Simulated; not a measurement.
Strongest site found for several adsorbates on fcc Ag (111).

All values below come from PBE (plane waves to 420 eV, PAW).

Counted are starts at which the adsorbate stayed whole and on top. Thin slabs; no dispersion, zero-point or thermal terms; negative values mean more stable than the reference named in the row, so a positive value doesn't mean that the free atom or fragment would fail to bind. At 7 Å² the I atoms form a crowded layer, only 2.9 Å from each other.

```tsv
adsorbate, area an adsorbate	reference	bonded to	E_ads (eV)	shortest bond to the host (Å)
I, 7 Å²	½ I2(g)	Ag	…	3.41
CF2, 30 Å²	CF4(g) − F2(g)	2 Ag	…	…
Cl, 67 Å²	½ Cl2(g)	3 Ag	-1.52	2.65
Sn, 67 Å²	an atom of beta tin	3 Ag	0.43	2.77
```

Problem. What belongs in the gaps?

Solution. 
- I, 7 Å², E_ads (eV): 0.85
- CF2, 30 Å², E_ads (eV): 6.91
- CF2, 30 Å², shortest bond to the host (Å): 2.26
